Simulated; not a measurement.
Bulk modulus of Ge (I4₁/amd, No. 141, 2 atoms in the cell; start mp-1061054; high-pressure phase) at several levels of theory

No measured value is used here.

```json
[
 {"level (code)": "LDA", "value (GPa)": "…", "cell (Å³/atom)": "17.91"},
 {"level (code)": "PBEsol", "value (GPa)": "79.0", "cell (Å³/atom)": "18.35"},
 {"level (code)": "r²SCAN", "value (GPa)": "76.8", "cell (Å³/atom)": "18.66"}
]
```

### Question
What belongs in the gaps?

### Answer

- LDA, value (GPa): 83.1

LDA, PBEsol, r²SCAN: the bulk modulus is −V dP/dV from two relaxed cells at ±2 % in volume. LDA, PBEsol, r²SCAN: the relaxation could not lower the start's symmetry, so the cell can be a saddle point above a distorted one. Each level is taken at its own relaxed cell. Cutoffs differ between the levels. The program's density-functional and Hartree–Fock values are scalar-relativistic unless marked +SOC, with PAW data made under PBE.

A start named mp-… is a Materials Project structure, which need not be a measured phase.
